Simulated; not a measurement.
The structure below was relaxed with DFT with PBEsol, PAW potentials and a 420 eV plane-wave cutoff, no SOC.

```yaml
crystal:
  lattice:
    - [3.58038, 0.00000, 0.00000]
    - [0.00000, 7.15987, 0.00000]
    - [0.00000, 0.00000, 5.17418]
  atoms:
    - { symbol: Zr, position: [0.00000, 0.25047, 0.99999] }
    - { symbol: Zr, position: [0.00000, 0.74953, 0.99999] }
    - { symbol: Hf, position: [0.50000, 0.50000, 0.50079] }
    - { symbol: Zr, position: [0.50000, 0.00000, 0.49928] }
    - { symbol: O, position: [0.00000, 0.50000, 0.20216] }
    - { symbol: O, position: [0.00000, 0.00000, 0.20121] }
    - { symbol: O, position: [0.00000, 0.50000, 0.69966] }
    - { symbol: O, position: [0.00000, 0.00000, 0.70148] }
    - { symbol: O, position: [0.50000, 0.25090, 0.29942] }
    - { symbol: O, position: [0.50000, 0.74910, 0.29942] }
    - { symbol: O, position: [0.50000, 0.25153, 0.79831] }
    - { symbol: O, position: [0.50000, 0.74847, 0.79831] }
```

Find the space group and the Wyckoff positions.

Space group Pmm2 (No. 25); a = 3.5804 Å, b = 7.1599 Å, c = 5.1742 Å, α = 90.00°, β = 90.00°, γ = 90.00°

```tsv
atom	site	symmetry	x	y	z
Zr	2g	m..	0.0000	0.2505	0.0000
Hf	1d	mm2	0.5000	0.5000	0.5008
Zr	1c	mm2	0.5000	0.0000	0.4993
O	1b	mm2	0.0000	0.5000	0.2022
O	1a	mm2	0.0000	0.0000	0.2012
O	1b	mm2	0.0000	0.5000	0.6997
O	1a	mm2	0.0000	0.0000	0.7015
O	2h	m..	0.5000	0.2509	0.2994
O	2h	m..	0.5000	0.2515	0.7983
```

Describe the coordination.

The crystal has 12 atoms in its conventional cell. Conventional cell: a = 3.580 Å, b = 7.160 Å, c = 5.174 Å, α = 90.00°, β = 90.00°, γ = 90.00°. Zr1 has 4 O at 2.070–2.074 Å and 4 O at 2.367 Å. Hf sees 4 O at 2.065 Å and 4 O at 2.353–2.365 Å. Zr2 has 4 O at 2.073 Å and 4 O at 2.363–2.374 Å. O1 has 2 Zr at 2.070 Å and 2 Hf at 2.365 Å (tetrahedral). O2 has 2 Zr at 2.074 Å and 2 Zr at 2.363 Å (tetrahedral). O3 is surrounded by 2 Hf at 2.065 Å and 2 Zr at 2.368 Å (tetrahedral). O4 is surrounded by 2 Zr at 2.073 Å and 2 Zr at 2.367 Å (tetrahedral). O5 is surrounded by 1 Hf at 2.066 Å and 1 Zr at 2.073 Å and 2 Zr at 2.367 Å (tetrahedral). 1 further independent sites are not listed. (Neighbours: up to the widest gap in distance over summed covalent radii, below 1.35, at either atom; cation-cation and far metal-metal contacts left out.)

Each cell is one ordered arrangement of few atoms, which overstates ordering effects compared with a random alloy. With Hf present, leaving out spin-orbit coupling can change the band edges. No phonon test of stability was made. The cell was made from ZrO2 by this change: x(Hf) = 0.25, 12 atoms, Pmm2.
